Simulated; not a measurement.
Take NiPbO3 (space group R3c, No. 161; non-magnetic; a cell from a computed database, its experimental status unchecked) as the base.

NiPbO$_{3}$ is modelled in the trigonal space group R3c, hexagonal axes (No. 161), Pearson symbol hR10. Lattice parameters: a = 5.3898 Å, b = 5.3898 Å, c = 13.0011 Å, α = 90.00°, β = 90.00°, γ = 120.00°. Ni on 6a has 6 O at 1.938–1.956 Å (octahedral). Pb on 6a is coordinated by 3 O at 2.273 Å and 3 O at 2.490 Å. O on 18b has 2 Ni at 1.938–1.956 Å and 1 Pb at 2.273 Å and 1 Pb at 2.490 Å. (Neighbours: up to the widest gap in distance over summed covalent radii, below 1.35, at either atom; cation-cation and far metal-metal contacts left out.)
(The calculation used a cell of 10 atoms; values per cell refer to that cell.)

Level of theory: PBEsol (PAW, no spin-orbit coupling).

Before the change:

| Quantity | Value |
|---|---|
| Pressure | 0.0 GPa |
| Band gap | zero |

The change: an isotropic linear strain of +1.35 %, atoms relaxed at fixed cell.

Question: Predict the new largest internal atomic displacement, energy relative to the base, pressure and band gap.

Answer: The largest internal atomic displacement is 0.058 Å; the energy goes up by 8.2 meV/atom; the pressure (mean of the normal stresses, compression positive) goes from zero to -5.7 GPa; the band gap remains zero.

Stability against distortions was not tested. Seeded moments were not kept for the base. No Hubbard U is applied and the magnetic state is the run's own (NiPbO3 not spin-polarised; NiPbO3 non-magnetic); small cells can't hold the antiferromagnetic order that many such compounds have, so gaps and moments can be off. All final runs are without spin polarisation.
